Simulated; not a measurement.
Strongest site found for several adsorbates on fcc Pt (111).

The numbers are results of PBE (plane waves to 420 eV, PAW), not measurements.

Counted are starts at which the adsorbate stayed whole and on top. Thin slabs; no dispersion, zero-point or thermal terms; negative values mean binding.

| adsorbate, area an adsorbate | reference | bonded to | E_ads (eV) | shortest bond to the host (Å) |
|---|---|---|---|---|
| N, 7 Å² | ½ N2(g) | 3 Pt | 1.57 | (withheld) |
| N, 27 Å² | ½ N2(g) | 3 Pt | 0.41 | (withheld) |
| N, 14 Å² | ½ N2(g) | 3 Pt | 0.90 | 1.93 |
| O, 27 Å² | ½ O2(g) | 3 Pt | (withheld) | (withheld) |
| O, 14 Å² | ½ O2(g) | 3 Pt | -0.82 | 2.02 |

Task: Complete the blanks.

Result: 
- N, 7 Å², shortest bond to the host (Å): 1.99
- N, 27 Å², shortest bond to the host (Å): 1.95
- O, 27 Å², E_ads (eV): -1.11
- O, 27 Å², shortest bond to the host (Å): 2.03
